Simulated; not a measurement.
**Cost and accuracy: intrinsic stacking-fault energy of Pd 3C with intrinsic stacking, 8 layers, by k-point mesh**

Single points on one relaxed geometry. Cost is the processor time of all runs that the value needs, as a ratio to the cheapest row; the runs were made on one class of machine, shared with other work, so the ratios are rough and given to one figure. Meshes are listed for each cell used.

Level of theory: PBE (plane waves to 420 eV, PAW). Spin–orbit coupling is left out.

```json
[
 {"setting": "9×9×5, 9×9×2, width 0.2 eV", "relative cost": "1", "intrinsic stacking-fault energy (mJ/m²)": "116"},
 {"setting": "9×9×5, 9×9×2, width 0.05 eV", "relative cost": "1", "intrinsic stacking-fault energy (mJ/m²)": "150"},
 {"setting": "9×9×5, 9×9×2, width 0.1 eV", "relative cost": "1", "intrinsic stacking-fault energy (mJ/m²)": "141"},
 {"setting": "12×12×7, 12×12×3, width 0.2 eV", "relative cost": "2", "intrinsic stacking-fault energy (mJ/m²)": "122"},
 {"setting": "12×12×7, 12×12×3, width 0.05 eV", "relative cost": "2", "intrinsic stacking-fault energy (mJ/m²)": "144"},
 {"setting": "12×12×7, 12×12×3, width 0.1 eV", "relative cost": "2", "intrinsic stacking-fault energy (mJ/m²)": "137"},
 {"setting": "15×15×9, 15×15×3, width 0.2 eV", "relative cost": "2", "intrinsic stacking-fault energy (mJ/m²)": "131"},
 {"setting": "15×15×9, 15×15×3, width 0.05 eV", "relative cost": "3", "intrinsic stacking-fault energy (mJ/m²)": "142"},
 {"setting": "15×15×9, 15×15×3, width 0.1 eV", "relative cost": "4", "intrinsic stacking-fault energy (mJ/m²)": "140"},
 {"setting": "21×21×12, 21×21×5, width 0.2 eV", "relative cost": "7", "intrinsic stacking-fault energy (mJ/m²)": "129"},
 {"setting": "21×21×12, 21×21×5, width 0.05 eV", "relative cost": "8", "intrinsic stacking-fault energy (mJ/m²)": "149"},
 {"setting": "21×21×12, 21×21×5, width 0.1 eV", "relative cost": "8", "intrinsic stacking-fault energy (mJ/m²)": "145"},
 {"setting": "27×27×16, 27×27×6, width 0.2 eV", "relative cost": "10", "intrinsic stacking-fault energy (mJ/m²)": "128"},
 {"setting": "27×27×16, 27×27×6, width 0.1 eV", "relative cost": "20", "intrinsic stacking-fault energy (mJ/m²)": "141"},
 {"setting": "27×27×16, 27×27×6, width 0.05 eV", "relative cost": "20", "intrinsic stacking-fault energy (mJ/m²)": "145"},
 {"setting": "33×33×20, 33×33×7, width 0.1 eV", "relative cost": "20", "intrinsic stacking-fault energy (mJ/m²)": "140"},
 {"setting": "33×33×20, 33×33×7, width 0.2 eV", "relative cost": "20", "intrinsic stacking-fault energy (mJ/m²)": "128"},
 {"setting": "33×33×20, 33×33×7, width 0.05 eV", "relative cost": "30", "intrinsic stacking-fault energy (mJ/m²)": "143"}
]
```

The reference row is 33×33×20, 33×33×7, width 0.1 eV. At a smearing width of 0.1 eV every mesh, even the coarsest, stays within 10 mJ/m² of the reference, at a relative cost of 1 against 20. At 0.2 eV the two densest meshes both give 128 mJ/m², against 140 mJ/m² for the reference: a denser mesh doesn't remove the shift that the wide smearing brings.
